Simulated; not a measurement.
Cell of (Si)7/(Ge)7 diamond-structure (110) superlattice on Si, with its geometry taken from a PBE run:

```
CELL_PARAMETERS angstrom
      3.86904     0.00000     0.00000
      0.00000     5.46735     0.00000
      0.00000     0.00000    28.16683
ATOMIC_POSITIONS crystal
  Si 0.00000 0.00248 0.99976
  Si 0.50000 0.24752 0.99976
  Si 0.50000 0.50076 0.06781
  Si 0.00000 0.74924 0.06781
  Si 0.00000 0.00013 0.13637
  Si 0.50000 0.24987 0.13637
  Si 0.50000 0.50002 0.20505
  Si 0.00000 0.74998 0.20505
  Si 0.00000 0.00013 0.27372
  Si 0.50000 0.24987 0.27372
  Si 0.50000 0.50076 0.34228
  Si 0.00000 0.74924 0.34228
  Si 0.00000 0.00248 0.41034
  Si 0.50000 0.24752 0.41034
  Ge 0.50000 0.49178 0.48164
  Ge 0.00000 0.75822 0.48164
  Ge 0.00000 0.99301 0.55629
  Ge 0.50000 0.25699 0.55629
  Ge 0.50000 0.49324 0.63068
  Ge 0.00000 0.75676 0.63068
  Ge 0.00000 0.99332 0.70505
  Ge 0.50000 0.25668 0.70505
  Ge 0.50000 0.49324 0.77941
  Ge 0.00000 0.75676 0.77941
  Ge 0.00000 0.99301 0.85380
  Ge 0.50000 0.25699 0.85380
  Ge 0.50000 0.49178 0.92845
  Ge 0.00000 0.75822 0.92845
```

Computed with PBE with spin-orbit coupling (plane waves to 420 eV, PAW).  Its k-point mesh 8×6×1, Fermi–Dirac width 0.01 eV.

Question: Give the plane-averaged electrostatic potential energy of an electron along the normal (the smooth PAW potential), about its mean over the cell.

Answer: 
```
z (Å) | V (eV)
    0.000 |  -4.70
    0.293 | ###### -2.92
    0.587 | ################### 0.98
    0.880 | ########################### 3.52
    1.320 | ################## 0.90
    1.614 | ###### -3.00
    1.907 |  -4.72
    2.201 | ##### -3.04
    2.494 | ################## 0.86
    2.787 | ########################### 3.56
    3.081 | ######################### 2.89
    3.521 | ####### -2.71
    3.814 |  -4.70
    4.108 | ##### -3.29
    4.401 | ################# 0.53
    4.694 | ########################### 3.49
    4.988 | ########################## 3.12
    5.281 | ############## -0.40
    5.721 |  -4.65
    6.015 | #### -3.56
    6.308 | ################ 0.15
    6.602 | ########################## 3.36
    6.895 | ########################## 3.30
    7.188 | ############### -0.02
    7.629 |  -4.58
    7.922 | ### -3.80
    8.215 | ############### -0.25
    8.509 | ########################## 3.18
    8.802 | ########################### 3.41
    9.096 | ################ 0.32
    9.389 | #### -3.44
    9.829 | ## -4.00
   10.122 | ############# -0.62
   10.416 | ######################### 2.95
   10.709 | ########################### 3.39
   11.003 | ################# 0.45
   11.296 | ##### -3.33
   11.589 |  -4.68
   12.030 | ############# -0.69
   12.323 | ########################## 3.11
   12.616 | ############################ 3.95
   12.910 | ##################### 1.62
   13.203 | ########### -1.33
   13.497 | ###### -3.02
   13.790 | ######## -2.38
   14.230 | ##################### 1.81
   14.524 | ############################## 4.33
   14.817 | ############################ 3.72
   15.110 | ################## 0.66
   15.404 | ######### -2.09
   15.697 | ##### -3.08
   15.991 | ########## -1.67
   16.431 | ######################### 2.86
   16.724 | ############################## 4.46
   17.017 | ######################## 2.71
   17.311 | ############## -0.46
   17.604 | ####### -2.72
   17.898 | ###### -2.83
   18.191 | ############# -0.73
   18.631 | ############################ 3.79
   18.925 | ############################# 4.19
   19.218 | #################### 1.54
   19.511 | ########### -1.46
   19.805 | ##### -3.06
   20.098 | ######## -2.28
   20.392 | ################# 0.35
   20.832 | ############################## 4.34
   21.125 | ########################### 3.49
   21.419 | ################# 0.38
   21.712 | ######## -2.26
   22.005 | ##### -3.05
   22.299 | ########### -1.47
   22.739 | ########################## 3.10
   23.032 | ############################## 4.44
   23.326 | ####################### 2.46
   23.619 | ############# -0.70
   23.912 | ###### -2.82
   24.206 | ####### -2.72
   24.499 | ############## -0.48
   24.939 | ############################# 4.00
   25.233 | ############################# 4.15
   25.526 | #################### 1.38
   25.820 | ########## -1.59
   26.113 | ##### -3.07
   26.406 | ######## -2.18
   26.700 | ################# 0.47
   27.140 | ############################# 4.03
   27.433 | ######################## 2.73
   27.727 | ########### -1.23
   28.020 | # -4.30
```
